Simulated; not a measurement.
For cubic perovskite BaLiF3, PBEsol+SOC (PAW) gives:

| Property | Result |
|---|---|
| equilibrium lattice constant a | 3.959 Å |
| bulk modulus B0 | 78.2 GPa |
| band gap | 6.57 eV |

Q: What does r²SCAN+SOC (PAW) give for the same quantities?

A: 
- lattice constant a: 3.981 Å (increases by 0.6 %)
- bulk modulus: 80.0 GPa (rises by 2.3 %)
- band gap: 7.36 eV (rises by 0.79 eV)

Changes are worked out from the printed values.

Unless a cell is named, each level is at its own relaxed cell (PBEsol+SOC 12.41, r²SCAN+SOC 12.62 Å³/atom).

Density-functional gaps are differences of (generalised) Kohn–Sham levels.

Caveats: the relaxation could not lower the start's symmetry, so the cell can be a saddle point above a distorted one (PBEsol+SOC, r²SCAN+SOC). The program's density-functional and Hartree–Fock values are scalar-relativistic unless marked +SOC, with PAW data made under PBE.
